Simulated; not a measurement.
Point defect Cr on the Ga site (Cr_Ga) in spinel ZnGa2O4

Level of theory: PBE, PAW (plane waves to 420 eV). A 1×1×1 supercell of 56 sites was used; the energies come from a 2×2×2 Γ-centred sampling of its zone. Site at the start: the Ga site. Charged cells carry a point-charge image correction with potential alignment at far atoms. Dielectric constants: PBE linear response of the host. These values are not converged in cell size to better than tenths of an eV.  Spin–orbit coupling is left out, and no Hubbard U is applied to the open shells. Each state is the lowest found from its start.

```tsv
charge	moment (μB)	point group	largest move off a lattice site (Å)	image correction with alignment (eV)	above the lowest spin state (eV)
+1	2.0	near D3d	0.10	0.22	0.00
+1†	not spin-polarised	–	0.08	0.21	1.06
0	3.0	D3d	0.01	0.00	0.00
0	3.0	D3d	0.01	0.00	0.00
−1†	fractional	–	0.01	0.07	0.00
−1†	not spin-polarised	–	0.02	0.12	1.86
```

† Not settled in this cell, so no level is taken from these states; ε(+1/0) rests on the +1 state with 2.0 μB. For charge −1: fractional moment, a level filled in part, carriers not clearly localised, level within 0.1 eV of a band edge or past it.

Point groups are those of the whole cell at tolerances of 0.03 and 0.1 Å ("near" where only the looser one holds); none is given for unsettled states.

Starting moments that weren't kept: charge 0 began with 1 μB and ended with 3.0; charge −1 began with 4 μB and ended with 3.4.

Transition levels above the valence-band maximum: ε(+1/0) = 1.00 eV. With a charge missing or unsettled, these needn't be thermodynamic levels.

Flagged in the runs: a host whose relaxation on this sampling wasn't shown to rest.

All states together cost roughly 2.7 core-hours.
